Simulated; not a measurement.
# By hand: formation energy of the neutral 2 Te_Si in Si (diamond, Fd-3m)

Consider the formation energy of the neutral 2 Te_Si in Si (diamond, Fd-3m). Reaction: 2 Te (P3₁21) + 126 Si (diamond) → cell A.

A: a supercell of 128 sites of Si (diamond, Fd-3m) with two times Te on a Si site (4 Si at 2.65 Å); the closest two of these centres are 10.8 Å apart; spin state with PBE: run without spin.

The program with PAW potentials; structures come from PBE+D3(BJ) relaxations, nuclei static, no net charge. The program runs with its default PAW set. Other levels take these structures. The lattices are those relaxed with PBE+D3(BJ), so at other levels the solids can be strained, which adds to the spread. Larger cells are relaxed from a start prepared with the learned potential CHGNet, on a coarser mesh till forces fall under 0.03 eV/Å, which some starts already meet. The PAW files were made for PBE and serve at the other functionals too. Space groups of crystals are read within 0.01 Å. The runs are scalar-relativistic, without spin-orbit coupling. Mesh and cell size may move defect energies by 0.1 eV or more. Cell A has symmetry P-43m within 0.02 Å and got no random move, so less symmetric positions, which may lie lower, weren't tried.

Total energies of the cells in eV, at zero smearing width. They compare only within one column; the weights balance every element.

```
cell           atoms  weight    PBE+D3(BJ)        PBEsol
-------------  -----  ------  ------------  ------------
A: Si:2 Te_Si    128      +1  -94108.45054  -92107.59146
Te (P3₁21)         3    −2/3  -20941.18671  -20704.53799
Si (diamond)     128  −63/64  -81423.34386  -79550.73908
```

PBE+D3(BJ): (-94108.45054) − 2/3 × (-20941.18671) − 63/64 × (-81423.34386) = 3.445 eV.

PBEsol: (-92107.59146) − 2/3 × (-20704.53799) − 63/64 × (-79550.73908) = 3.193 eV.
